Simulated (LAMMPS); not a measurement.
MD from the crystal across the composition of HfO2 (fluorite) with a share x of Hf sites Yb and one oxygen vacancy for every two Yb; each row has its own temperature. The vacancies leave fewer atoms in the cell, which by itself raises the volume per atom. Enthalpies count from separate ions.

Level of theory: classical MD, Buckingham potential of Lewis and Catlow, J. Phys. C 18, 1149 (1985), first set, used with rigid ions (no shells), PPPM sums, short-range terms cut at 10 Å, modified for these runs by an r^-4 repulsive force inside the short-range force's maximum; code LAMMPS.

```
x                       volume                                                 state                   enthalpy  T (K)
----  ------------------------  ----------------------------------------------------  -------------------------  -----
0.08  11.4899 ± 0.0010 Å³/atom  slow or partial motion within 100 ps, no clear phase  -36.0525 ± 0.0005 eV/atom   1000
0.16    11.773 ± 0.002 Å³/atom  slow or partial motion within 100 ps, no clear phase  -35.3460 ± 0.0005 eV/atom   1200
0.3     12.197 ± 0.001 Å³/atom  slow or partial motion within 100 ps, no clear phase    -34.135 ± 0.001 eV/atom   1200
```

Caution: the potential ionic pair potential lewis1985a is fitted to static crystal properties with a polarisable anion, which is rigid here.

Caution: the random arrangement on this lattice is imposed, and need not be a phase that exists in equilibrium.

States go by the mean squared displacement: a species diffuses where it passes 1.5 Å², still rises and gives D over 1e-6 cm²/s; a crystal has left its structure where atoms lie 0.35 Å off their sites on average or a cubic box changes its shape by 3 %, or the axial ratios of another lie 8 % off the starting cell's, which the potential's own relaxation can also do.

Uncertainties are statistical and leave out the potential's own error.
